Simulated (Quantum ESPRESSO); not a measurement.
# How a calculation on La (Fm-3m, 1 atom in the cell) responds to its settings

```cif
data_La4
_chemical_formula_sum 'La4'
_space_group_name_H-M_alt 'Fm-3m'
_space_group_IT_number 225
_space_group_name_Hall '-F 4 2 3'
_cell_length_a 5.32000
_cell_length_b 5.32000
_cell_length_c 5.32000
_cell_angle_alpha 90.000
_cell_angle_beta 90.000
_cell_angle_gamma 90.000
loop_
_atom_site_label
_atom_site_type_symbol
_atom_site_symmetry_multiplicity
_atom_site_Wyckoff_symbol
_atom_site_fract_x
_atom_site_fract_y
_atom_site_fract_z
_atom_site_occupancy
La1 La 4 a 0.00000 0.00000 0.00000 1
```
(The calculation used a cell of 1 atom; values per cell refer to that cell.)

Base run A: PBEsol, PseudoDojo standard norm-conserving (PBESOL) pseudopotentials run with Quantum ESPRESSO, self-consistent single point.

Its settings: ecutwfc = 110 Ry; occupations = smearing; smearing = cold; degauss = 0.0099958 Ry; potentials = {La: La.upf}; K_POINTS = automatic 7 7 7 0 0 0; conv_thr = 1e-10 Ry; mixing_beta = 0.5.

The starting cell comes from a database of published, mostly measured structures (it also holds non-ambient and calculated ones), without a prior relaxation at this level. In the base run, with a pressure of about -3 GPa the cell is away from its equilibrium volume at this level.

ΔF is the free energy per atom less that of run A. 

Run A gave: pressure (GPa) -3.01; TS (meV/atom) -1.6; k-points 20.

Runs:
- B: degauss, K_POINTS = 0.002205 Ry, automatic 5 5 5 0 0 0
- C: degauss, K_POINTS = 0.0073499 Ry, automatic 5 5 5 0 0 0
- D: degauss, K_POINTS = 0.02205 Ry, automatic 5 5 5 0 0 0
- E: degauss, K_POINTS = 0.002205 Ry, automatic 6 6 6 0 0 0
- F: degauss, K_POINTS = 0.0073499 Ry, automatic 6 6 6 0 0 0
- G: degauss, K_POINTS = 0.02205 Ry, automatic 6 6 6 0 0 0
- H: degauss, K_POINTS = 0.002205 Ry, automatic 7 7 7 0 0 0
- I: degauss, K_POINTS = 0.0073499 Ry, automatic 7 7 7 0 0 0
- J: degauss, K_POINTS = 0.02205 Ry, automatic 7 7 7 0 0 0
- K: degauss, K_POINTS = 0.002205 Ry, automatic 9 9 9 0 0 0
- L: degauss, K_POINTS = 0.0073499 Ry, automatic 9 9 9 0 0 0
- M: degauss, K_POINTS = 0.02205 Ry, automatic 9 9 9 0 0 0

Question: What does run F change against A?

Answer: The free energy rises by 8.0 meV/atom and the pressure goes from -3.01 to -2.34 GPa.

Question: What does run M change against A?

Answer: The free energy goes up by 17.7 meV/atom and the pressure goes from -3.01 to -2.57 GPa.

```tsv
run	ΔF (meV/atom)	pressure (GPa)	TS (meV/atom)	k-points
A	0.00	-3.01	-1.6	20
B	101.9	-1.79	0.0	10
C	99.8	-1.77	6.1	10
D	71.8	-1.80	49.8	10
E	8.3	-2.36	0.9	16
F	8.0	-2.34	-2.8	16
G	8.3	-2.49	4.4	16
H	-0.40	-2.75	-0.4	20
I	-0.59	-2.98	-1.4	20
J	-2.4	-2.82	4.3	20
K	29.1	-2.13	-0.1	35
L	27.9	-2.45	3.1	35
M	17.7	-2.57	19.8	35
```
